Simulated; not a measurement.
# Response to strain in SnO

The parent structure is SnO in the litharge type structure (space group P4/nmm, No. 129; layered, stacked along the Cartesian z axis).

```yaml
crystal:
  lattice:
    - [3.83710, 0.00000, 0.00000]
    - [0.00000, 3.83710, 0.00000]
    - [0.00000, 0.00000, 4.75861]
  atoms:
    - { symbol: Sn, position: [0.50000, 0.00000, 0.24344] }
    - { symbol: Sn, position: [0.00000, 0.50000, 0.75656] }
    - { symbol: O, position: [0.00000, 0.00000, 0.00000] }
    - { symbol: O, position: [0.50000, 0.50000, 0.00000] }
```

Cartesian axes are those of the cell as printed.

Strains are applied to the cell and any free atomic positions relax; under biaxial strain the out-of-plane vector relaxes too.

Method: PBE-D3(BJ) (PAW, scalar-relativistic without spin-orbit coupling).

Notes on the quantities. pressure: mean of the normal stresses, compression positive.

| case | volume per atom | pressure | band gap | space group |
|---|---|---|---|---|
| base | 17.52 Å³ | 0.0 GPa | zero | P4/nmm (No. 129) |
| biaxial strain −1.94 %, plane normal [001], relaxed out of plane | 17.04 Å³ | 2.3 GPa | zero | P4/nmm (No. 129) |
| biaxial strain −0.59 %, plane normal [001], relaxed out of plane | 17.38 Å³ | 0.7 GPa | zero | P4/nmm (No. 129) |
| biaxial strain +1.35 %, plane normal [001], relaxed out of plane | 17.82 Å³ | -1.4 GPa | 0.21 eV | P4/nmm (No. 129) |
| biaxial strain +1.64 %, plane normal [001], relaxed out of plane | 17.89 Å³ | -1.7 GPa | 0.25 eV | P4/nmm (No. 129) |
| isotropic strain −4.55 % | 15.23 Å³ | … | zero | P4/nmm (No. 129) |
| isotropic strain −3.61 % | 15.69 Å³ | 6.5 GPa | zero | P4/nmm (No. 129) |
| isotropic strain +1.18 % | 18.14 Å³ | -1.6 GPa | 0.27 eV | P4/nmm (No. 129) |
| uniaxial strain ε_zz = +4.02 % | 18.22 Å³ | -0.7 GPa | 0.20 eV | P4/nmm (No. 129) |
| tensor shear ε_yz = −0.62 % | 17.51 Å³ | 0.0 GPa | zero | P2_1/m (No. 11) |

### Question
What belongs in the blanks?

### Answer

- isotropic strain −4.55 %, pressure: 9.0 GPa

Stability against distortions was not tested. All final runs are without spin polarisation. The zero or small gap of SnO can change with the level of theory.
